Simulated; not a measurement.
Functionals compared on the (110) surface of rock-salt NaCl in its 1x1 cell (cut with top plane Cl + Na, bottom plane Cl + Na), outermost plane spacing 2.01 Å in the ideal cut, in the program (plane waves, PAW). The structure was relaxed with PBE; the other rows are single points on it, each with its references at the same level. Cutoff 420 eV (500 eV for r2SCAN). Ionisation potential less electron affinity is the bulk band gap; PBE's edges come from a band calculation, the others move with the bulk's levels on the slab's mesh. HSE06 used the coarser mesh 4x3x1.

Model: 14-atom slab, Cl7Na7, 12.1 Å thick at the start, 6x5x1 mesh, Fermi-Dirac 0.025 eV, dipole correction, all atoms relaxed; start symmetry kept, larger cells not searched; no spin, no spin-orbit, no U. These notes are the PBE run's.

A dash marks a value that is not given here.

```tsv
functional	surface energy (J/m²)	ionisation potential (eV)	electron affinity (eV)	rough cost of the single point
PBE	0.32	6.84	1.85	–
LDA	0.41	–	–	very roughly 50 core-seconds
PBEsol	0.35	6.83	2.00	roughly 50 core-seconds
RPBE	0.26	–	–	roughly 50 core-seconds
r2SCAN	0.39	7.18	1.40	about 100 core-seconds (a rough figure)
HSE06	0.33	7.76	1.40	very roughly 8 core-minutes
```

The program is a code for electronic structure.
